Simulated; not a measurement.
# CdF2, response to strain

Take CdF2 in the fluorite structure (space group Fm-3m, No. 225; a = 5.3840 Å) as the base.

Strains are applied to the cell and any free atomic positions relax.

Calculations: PBEsol, PAW, 420 eV (no SOC).

Notes on the quantities. energy relative to the base: free energy F.

```json
[
 {"change": "base", "smallest direct gap": "3.43 eV", "energy relative to the base": "0 meV/atom", "shortest interatomic distance": "4.406 bohr"},
 {"change": "isotropic strain −3.00 %", "smallest direct gap": "3.61 eV", "energy relative to the base": "+40 meV/atom", "shortest interatomic distance": "4.273 bohr"},
 {"change": "isotropic strain −2.50 %", "smallest direct gap": "3.58 eV", "energy relative to the base": "+27 meV/atom", "shortest interatomic distance": "4.295 bohr"},
 {"change": "isotropic strain −2.00 %", "smallest direct gap": "3.55 eV", "energy relative to the base": "+17 meV/atom", "shortest interatomic distance": "4.317 bohr"},
 {"change": "isotropic strain −0.50 %", "smallest direct gap": "3.46 eV", "energy relative to the base": "+1.0 meV/atom", "shortest interatomic distance": "4.384 bohr"},
 {"change": "isotropic strain +0.50 %", "smallest direct gap": "3.40 eV", "energy relative to the base": "+0.9 meV/atom", "shortest interatomic distance": "4.428 bohr"},
 {"change": "isotropic strain +1.00 %", "smallest direct gap": "3.36 eV", "energy relative to the base": "+3.8 meV/atom", "shortest interatomic distance": "4.450 bohr"},
 {"change": "isotropic strain +1.50 %", "smallest direct gap": "3.33 eV", "energy relative to the base": "+8.4 meV/atom", "shortest interatomic distance": "4.472 bohr"},
 {"change": "isotropic strain +2.00 %", "smallest direct gap": "3.30 eV", "energy relative to the base": "+15 meV/atom", "shortest interatomic distance": "4.494 bohr"},
 {"change": "isotropic strain +2.50 %", "smallest direct gap": "3.26 eV", "energy relative to the base": "+22 meV/atom", "shortest interatomic distance": "4.516 bohr"}
]
```

No phonon test of stability was made.
